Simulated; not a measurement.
Si: stress against strain

Si (diamond, Fd-3m, 20.462 Å³/atom at rest) under an equal strain ε in the (001) plane with the normal axis free, as in a coherent film. PBE in a plane-wave DFT program (PAW, default set), 420 eV, 10×10×10 Γ-centred mesh, Fermi-Dirac smearing 0.05 eV; ions are relaxed within the symmetry of each cell. Stress is positive for a compressed cell.

Here s stands for strain and y for stress xx.

```csv
strain (%),stress xx (GPa)
-1.50,2.63
-1.00,1.72
-0.50,0.85
0.00,0.00
0.50,-0.83
1.00,-1.63
1.50,-2.40
3.00,?
```

Fit y of the 7 rows that show it with a straight line. Means: s 0, y 0.049. About the means, the sum of products is -11.735 and the sum of squares of s is 7.0000; the slope is their ratio. Least squares gives y = 0.049 - 1.6764·s. Residuals (row less fit): 0.066, -0.005, -0.037, -0.049, -0.041, -0.003, 0.066; standard error 0.053 (degrees of freedom: 5). The slope gives the biaxial elastic modulus of this plane = 168 ± 2 GPa.

### Question
Predict the withheld y at s = 3.00 from the fit, and compare with the calculation.

### Answer
y = 0.049 - 1.6764 × 3.0 = -4.980 GPa. The calculation gives -4.57 GPa, 0.410 GPa above the prediction (5.7 % of the range of y in the table). The row lies outside the fitted rows, so this is an extrapolation. From the scatter of the fitted rows alone, a prediction at this place has a standard error of 0.083 GPa, so the miss is 4.9 times that.

One order more, fitted to all 13 runs of the series, follows each within 0.01, so the miss is the next term of a smooth law. Rows are the converged runs of the series near zero and its far end; series whose fitted rows scatter by over a few per cent of the range, as at a crossing or softening among them, aren't shown in this form. Most that stay on the fit to the last digits aren't either.
